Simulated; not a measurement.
# Ladder of methods for the volume per atom of TeO2 (P2₁2₁2₁, No. 19)

Reference value: 15.13 Å³/atom (measured, 296 K, copied from a table, unchecked, not corrected to a static lattice; as tabulated in doi:10.1107/S2414314617017576).

Q: Put these levels in order of the volume per atom that they give for TeO2 (P2₁2₁2₁, No. 19), smallest first: BLYP, PBEsol, PBEsol-D3(BJ), revPBE, r²SCAN-D4.

A: PBEsol-D3(BJ) (14.04 Å³/atom), PBEsol (15.14 Å³/atom), r²SCAN-D4 (15.36 Å³/atom), BLYP (18.79 Å³/atom), revPBE (19.03 Å³/atom)

Differences against the reference: BLYP +24 %, PBEsol +0.1 %, revPBE +26 %, PBEsol-D3(BJ) -7.2 %, r²SCAN-D4 +1.5 %.

The reference isn't brought to a static lattice, while the calculations are for one, so the differences are not the levels' errors alone. A static lattice is as a rule a little smaller than the measured one.  BLYP, revPBE: the cell is over a tenth larger than the published one: the level's own overestimate first of all, though another phase or state, or a fault of the published cell, is possible. Cutoffs differ between the levels. The program's density-functional and Hartree–Fock values are scalar-relativistic unless marked +SOC, with PAW data made under PBE.

Differences are worked out from the printed values.
